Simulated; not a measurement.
The reference is MgO in the rock salt structure (space group Fm-3m, No. 225; a = 4.254 Å).

Method: PBE, PAW, 420 eV (without spin-orbit coupling), earlier PAW set.

For the base:

- Gap between the host's bands: 4.46 eV
- Gap character: direct at Γ

Perturbation: hole doping at 7.0×10^21 cm⁻³ (0.135 per cell), with a uniform compensating background at fixed cell and a 300 K Fermi–Dirac width. The run is not spin-polarised, so a possible magnetic state of the holes was not tried.

Task: What happens to the gap between the host's bands?

Result: The gap between the host's bands rises by 0.25 eV, from 4.46 eV to 4.71 eV.

Task: How does this affect the gap character?

Result: The gap character remains direct at Γ.

Task: What does the calculation give for the Fermi level from band edge after the change?

Result: The Fermi level relative to the doped band's edge (positive inside the band; to 0.05 eV) amounts to +0.20 eV.

Charged cell with a jellium background: band edges are those of the host's band count, energies are not comparable with the neutral cell, and many-body gap narrowing is missing. Whether these cells are dynamically stable was not tested.
